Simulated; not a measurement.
# C (model structure, P1, No. 1, 8 atoms in the cell)

Computed with r²SCAN (plane waves, PAW).

Settings: plane-wave cutoff 560 eV, 14×12×12 k mesh (along the axes of the cell as run), Fermi–Dirac smearing 0.05 eV, scalar-relativistic PAW data made under PBE.

Cell (relaxed at this level):

```
C
1.0
    4.33496     0.93882    -0.44414
    2.57163     4.27402    -0.01716
   -0.21126     0.18168     4.81108
C
8
Direct
  0.69589   0.26566   0.70786
  0.43857   0.09017   0.37058
  0.63267   0.57351   0.77603
  0.61635   0.83988   0.89481
  0.99092   0.43137   0.34548
  0.68577   0.81838   0.20340
  0.61231   0.03921   0.68469
  0.80460   0.40656   0.54322
```

- band gap: 0.06 eV (under three smearing widths, so not firm)
- smallest direct gap on the k points sampled: 0.29 eV
- Γ–Γ gap: 1.19 eV

Cost on a shared machine: around 6 core-minutes (rough).

A model structure was made by putting elements into a prototype or built by hand; it is no filed structure and need not be a known phase.
